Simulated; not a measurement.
Data:

```
Ge
1.0
    0.00000     2.83797     2.83797
    2.83797     0.00000     2.83797
    2.83797     2.83797     0.00000
Ge
2
Direct
  0.50000   0.50000   0.50000
  0.75000   0.75000   0.75000
```

The numbers are results of PBEsol with spin-orbit coupling, rigid bands (plane waves, PAW), not measurements. Condition of this run: spin-orbit coupling switched on. Geometry: cell and atoms relaxed with PBEsol.

Is this a good metal at this level?

No gap shows at this level, but r2SCAN opens one on the same cell, so the missing gap may be the functional's error (that test had no spin-orbit coupling). N(E_F) = 0.0182 states/eV a cell at 300 K and the Drude plasma energy along the best axis is 0.34 eV, against 9 to 13 eV for Cu, Ag and Al at such levels.
